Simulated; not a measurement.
System: ZnIn2O4 (model structure, started from the spinel type, Fd-3m, No. 227, 14 atoms in the cell). Method: dielectric-dependent PBEsol hybrid (PAW).

Settings: plane-wave cutoff 460 eV, 4×4×4 k mesh, Fermi–Dirac smearing 0.01 eV, exact-exchange fraction 0.208 as found, scalar-relativistic PAW data made under PBE.

Cell (relaxed with PBEsol):

```
CELL_PARAMETERS angstrom
      0.00000     4.46076     4.46076
      4.46076     0.00000     4.46076
      4.46076     4.46076     0.00000
ATOMIC_POSITIONS crystal
  In 0.62500 0.62500 0.62500
  In 0.12500 0.62500 0.62500
  In 0.62500 0.12500 0.62500
  In 0.62500 0.62500 0.12500
  Zn 0.25000 0.25000 0.25000
  Zn 0.00000 0.00000 0.00000
  O  0.86935 0.86935 0.86935
  O  0.39194 0.86935 0.86935
  O  0.86935 0.39194 0.86935
  O  0.86935 0.86935 0.39194
  O  0.38065 0.38065 0.38065
  O  0.85806 0.38065 0.38065
  O  0.38065 0.85806 0.38065
  O  0.38065 0.38065 0.85806
```

Give the computed band gap and smallest direct gap on the k points sampled.


- band gap = 3.14 eV (on the SCF k mesh)
- smallest direct gap on the k points sampled = 3.16 eV

Note: the relaxation could raise the start's symmetry but not lower it, so the cell can be a saddle point; cell and atoms aren't relaxed at this level (largest force component 0.18 eV/Å, pressure -4.2 GPa).

Spin–orbit coupling is not included.

The computed numbers hold no vibrational or temperature effects.

The result took around 5 core-minutes (rough).

A model structure was made by putting elements into a prototype or built by hand; it is no filed structure, need not be a known phase, and can be a saddle point held by its symmetry.
